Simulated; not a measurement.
The reference is MgF2 in the rutile structure (space group P4_2/mnm, No. 136; a = 4.6984 Å, c = 3.0928 Å). Axes: x, y, z lie along a, b, c of the conventional cell.

Computed with DFT with PBE, PAW potentials and a 420 eV plane-wave cutoff, scalar-relativistic without spin-orbit coupling.

Strains are applied to the cell and any free atomic positions relax; under stress the whole cell relaxes.

One change was made to it. Results:

The gap character is still direct at Γ; the energy goes up by 41 meV/atom.

Q: Which change produced these results?
A) uniaxial strain ε_zz = +3.00 %
B) uniaxial stress, 5 GPa compression along x
C) isotropic strain −5.62 %
D) isotropic strain −3.51 %

A: D, isotropic strain −3.51 %. For comparison, the energy relative to the base in the other runs: isotropic strain −5.62 % gives +113 meV/atom; uniaxial stress, 5 GPa compression along x gives +13 meV/atom; uniaxial strain ε_zz = +3.00 % gives +5.6 meV/atom.

Beyond what the load breaks, stability against distortions was not tested. k-point labels follow each cell's own Brillouin zone.
